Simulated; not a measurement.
**Response to strain in Mg3Sb2**

Consider Mg₃Sb₂ (space group P-3m1, No. 164; a = 4.596 Å, c = 7.272 Å). Axes: x lies along a and z along c of the hexagonal cell.

Strains are applied to the cell and any free atomic positions relax; under biaxial strain the out-of-plane vector relaxes too.

Level of theory: plane-wave PAW DFT at the PBE level (unnamed code 420 eV), no SOC, earlier PAW set.

Computed cases, in order: the unstrained base; biaxial strain +1.88 %, plane normal [001], relaxed out of plane; biaxial strain +2.38 %, plane normal [001], relaxed out of plane; biaxial strain +4.31 %, plane normal [001], relaxed out of plane; biaxial strain +4.32 %, plane normal [001], relaxed out of plane.

**Question.** Between which two neighbouring cases does the band gap open or close?

**Answer.** Between the unstrained base (0.15 eV) and biaxial strain +1.88 %, plane normal [001], relaxed out of plane (zero). The whole series: the unstrained base: 0.15 eV; biaxial strain +1.88 %, plane normal [001], relaxed out of plane: zero; biaxial strain +2.38 %, plane normal [001], relaxed out of plane: zero; biaxial strain +4.31 %, plane normal [001], relaxed out of plane: zero; biaxial strain +4.32 %, plane normal [001], relaxed out of plane: zero.

Spin-orbit coupling, missing from the scalar runs, can matter with Sb. Stability against distortions was not tested. All final runs are without spin polarisation. A zero or small gap of Mg3Sb2 can be the functional's error rather than a property of the material.
